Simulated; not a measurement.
## Convergence series on Cd₂SnO₄ (Pbam, 14 atoms in the cell)

Space group Pbam (No. 55); a = 5.604 Å, b = 9.976 Å, c = 3.207 Å, α = β = γ = 90.00°

```json
[
 {"atom": "Cd", "site": "4h", "symmetry": "..m", "x": "0.0601", "y": "0.3235", "z": "0.5000"},
 {"atom": "Sn", "site": "2a", "symmetry": "..2/m", "x": "0.0000", "y": "0.0000", "z": "0.0000"},
 {"atom": "O", "site": "4g", "symmetry": "..m", "x": "0.3658", "y": "0.3081", "z": "0.0000"},
 {"atom": "O", "site": "4h", "symmetry": "..m", "x": "0.2345", "y": "0.0398", "z": "0.5000"}
]
```

Method of the run: HSE06, default PAW files made with PBE (plane waves).

The starting cell comes from a database of computed structures (which also holds hypothetical and non-ambient phases and stackings), without a prior relaxation at this level. The program's pressure includes its estimate of the finite-basis (Pulay) stress.

Held fixed: basis.ecutwfc = 420 eV; hamiltonian.xc = hse06; hamiltonian.pseudopotentials = {kind: paw} (the program's default PAW files); scf.occupations.method = fermi_dirac; scf.occupations.width = 0.02 eV.

One setting was refined from run 1 to run 5; energies are per atom, relative to the last run.

```
run  ΔF (meV/atom)  pressure (GPa)  largest force (eV/Å)  gap on the mesh (eV)  k-points  iterations
---  -------------  --------------  --------------------  --------------------  --------  ----------
1            142.3           -1.68                 0.783                 2.124         2          20
2             13.8           -2.18                 0.186                 2.081         4          19
3              5.7           -2.19                 0.163                 2.025         6          19
4             1.18           -2.11                 0.152                 2.008        12          19
5             0.00           -2.11                 0.150                 2.046        12          19
```

### Question
The k-points column counts the points left after reduction by symmetry. Read off it which keyword was swept, and give a series of meshes that fits the table.

### Answer
The keyword is kpoints.mp_grid.grid, since the number of k-points changes. The counts alone don't fix the meshes; the ones run were 1 1 2, 2 1 3, 2 1 4, 3 2 4, 3 2 5.

Keys are those of the program.
